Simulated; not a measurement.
Base system: Al in the fcc (Cu type) structure (space group Fm-3m, No. 225; a = 4.015 Å; relaxed with 0.1 eV smearing). Axes: x, y, z lie along the cube axes.

Calculations: PBEsol, spin-orbit coupling left out.

Strains are applied to the cell and any free atomic positions relax; under biaxial strain the out-of-plane vector relaxes too.

One change was made to it. Results:

| quantity | base | after |
|---|---|---|
| shortest interatomic distance | 283.9 pm | 282.7 pm |
| energy relative to the base (free energy F) | 0 meV/atom | +0.2 meV/atom |

Which change produced these results?
(A) biaxial strain −0.42 %, plane normal [111], relaxed out of plane
(B) biaxial strain −1.25 %, plane normal [111], relaxed out of plane
(C) biaxial strain +2.08 %, plane normal [111], relaxed out of plane

A, biaxial strain −0.42 %, plane normal [111], relaxed out of plane. For comparison, the energy relative to the base in the other runs: biaxial strain +2.08 %, plane normal [111], relaxed out of plane gives +5.0 meV/atom; biaxial strain −1.25 %, plane normal [111], relaxed out of plane gives +2.1 meV/atom.

Whether these cells are dynamically stable was not tested.
